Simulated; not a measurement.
Take MgO in the rock salt structure (space group Fm-3m, No. 225; a = 4.254 Å) as the base. Axes: x, y, z lie along the cube axes.

One thing is altered: uniaxial strain ε_xx = −5.65 %, all other strain components held at zero; the atoms relax in the strained cell.

Levels (PAW): PBE (420 eV, scalar-relativistic without spin-orbit coupling); r2SCAN (500 eV, no SOC).

The geometry is relaxed with PBE.

- PBE gap character: direct at Γ
- PBE band gap: 4.96 eV
- PBE pressure: 11.04 GPa

Q: What does r2SCAN give at this geometry for the gap character, band gap and pressure?

A: The gap character is still direct at Γ; the band gap rises by 0.89 eV (4.96 eV → 5.85 eV); the pressure falls by 5.704 GPa, from 11.04 GPa to 5.33 GPa.

Single points use the geometry relaxed with PBE. Their cutoffs differ, which shifts pressures a little. Stability against distortions was not tested. k-point labels follow each cell's own Brillouin zone.
